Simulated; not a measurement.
A computed series for KF: response to strain

The reference is KF in the rock salt structure (space group Fm-3m, No. 225; a = 5.318 Å).

Strains are applied to the cell and any free atomic positions relax.

Method: r2SCAN (plane waves to 500 eV, PAW, no spin-orbit coupling).

Notes on the quantities. energy relative to the base: free energy F.

| isotropic strain (%) | energy relative to the base (meV/atom) |
|---|---|
| -5.94 | 83.9 |
| -3 | 18.9 |
| -2.09 | ? |
| 0 | 0.0 |
| 4.05 | 26.2 |
| 4.79 | 35.7 |

### Question
Fit ΔE = Aε² + Bε³ (ε in %) to the rows shown and predict the withheld row.

### Answer
Least squares on the printed values gives A = 1.92 and B = -0.077 meV/atom (largest residual 0.4 meV/atom); this predicts 9.1 meV/atom, and the run gives 8.8 meV/atom, 0.3 lower.

No phonon test of stability was made.

The program is an electronic-structure code.
